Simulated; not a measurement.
# A series of runs on the (100) slab of TiAl3 (cut from a parent of space group no. 139; 16 atoms in the cell)

```xyz
16
Lattice="3.7274 0.0000 0.0000 0.0000 8.3490 0.0000 0.0000 0.0000 19.7333" Properties=species:S:1:pos:R:3 pbc="T T T"
Ti     0.0000     0.0000     8.9111
Ti     1.8637     4.1745     7.0000
Ti     0.0000     0.0000    12.7333
Ti     1.8637     4.1745    10.8222
Al     1.8637     0.0000     7.0000
Al     1.8637     2.0873     8.9111
Al     0.0000     2.0873     7.0000
Al     0.0000     4.1745     8.9111
Al     0.0000     6.2618     7.0000
Al     1.8637     6.2618     8.9111
Al     1.8637     0.0000    10.8222
Al     1.8637     2.0873    12.7333
Al     0.0000     2.0873    10.8222
Al     0.0000     4.1745    12.7333
Al     0.0000     6.2618    10.8222
Al     1.8637     6.2618    12.7333
```

Base run A: revPBE, PAW files made with PBE run with an electronic-structure code, self-consistent single point.

Its settings: basis.ecutwfc = 420 eV; kpoints.mp_grid.grid = 6 3 1; hamiltonian.xc = revpbe; hamiltonian.pseudopotentials = {kind: paw} (the program's default PAW files); scf.occupations.method = cold; scf.occupations.width = 0.1 eV.

The starting cell comes from a database of computed structures (which also holds hypothetical and non-ambient phases and stackings), without a prior relaxation at this level. The slab is cut from that crystal, and its faces are unrelaxed. Its lattice was rescaled in the plane by a random factor within 2.5 % of one. Spin polarisation is off.

ΔF is the free energy per atom less that of run A. 

Run A gave: largest force (eV/Å) 0.506; iterations 10.

Runs:
- B: scf.mixing.algorithm, scf.mixing.ndim = anderson, default
- C: scf.mixing.algorithm, scf.mixing.ndim = anderson, 4
- D: scf.mixing.algorithm, scf.mixing.ndim = broyden, default
- E: scf.mixing.algorithm, scf.mixing.ndim = broyden, 1
- F: scf.mixing.algorithm, scf.mixing.ndim = msr1, default
- G: scf.mixing.algorithm, scf.mixing.ndim = msr1, 3

**Question.** Which runs reach the base run's state, and which is quickest in iterations?

**Answer.** Runs B, C, D, E, F, G reached the same state as A (within 1 meV/atom). The fewest iterations to that state were 10 (A, B, D, F); the most were 14.

```tsv
run	ΔF (meV/atom)	largest force (eV/Å)	iterations
A	0.00	0.506	10
B	0.00	0.506	10
C	0.00	0.506	12
D	0.00	0.506	10
E	0.00	0.506	14
F	0.00	0.506	10
G	0.00	0.506	12
```

Keys are those of the program.
